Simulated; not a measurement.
The starting structures come from a database of crystals and need not be the phases stable at ambient conditions.

# Evanescent states of KRb2ScF6 (Fm-3m, not sure to be the ambient phase, 10 atoms a cell, 19.5 Å³ an atom, -2 GPa at this level) along the normal of (111)

Calculation: r2SCAN (plane waves, PAW).

No gap correction and no spin-orbit coupling.

Energies count from the valence-band top; κ is the least over a 6×6 mesh across the current.

| E (eV) | κ (1/Å) | where |
|---|---|---|
| 0.16 | 0.346 | Γ |
| 0.48 | 0.433 | Γ |
| 0.80 | 0.486 | Γ |
| 1.12 | 0.520 | Γ |
| 1.44 | 0.543 | Γ |
| 1.76 | ___ | Γ |
| 2.08 | ___ | Γ |
| 2.40 | ___ | Γ |
| 2.72 | ___ | Γ |
| 3.04 | ___ | Γ |
| 3.36 | ___ | Γ |
| 3.68 | ___ | Γ |
| 4.00 | ___ | Γ |
| 4.32 | ___ | Γ |
| 4.64 | ___ | Γ |
| 4.96 | ___ | Γ |
| 5.28 | ___ | Γ |
| 5.60 | 0.424 | Γ |
| 5.92 | 0.385 | Γ |
| 6.24 | 0.337 | Γ |
| 6.56 | 0.276 | Γ |
| 6.88 | 0.189 | Γ |

**Question.** What belongs in the gaps?

**Answer.** 
- 1.76, κ (1/Å): 0.559
- 2.08, κ (1/Å): 0.568
- 2.40, κ (1/Å): 0.573
- 2.72, κ (1/Å): 0.573
- 3.04, κ (1/Å): 0.570
- 3.36, κ (1/Å): 0.564
- 3.68, κ (1/Å): 0.554
- 4.00, κ (1/Å): 0.542
- 4.32, κ (1/Å): 0.526
- 4.64, κ (1/Å): 0.506
- 4.96, κ (1/Å): 0.483
- 5.28, κ (1/Å): 0.456
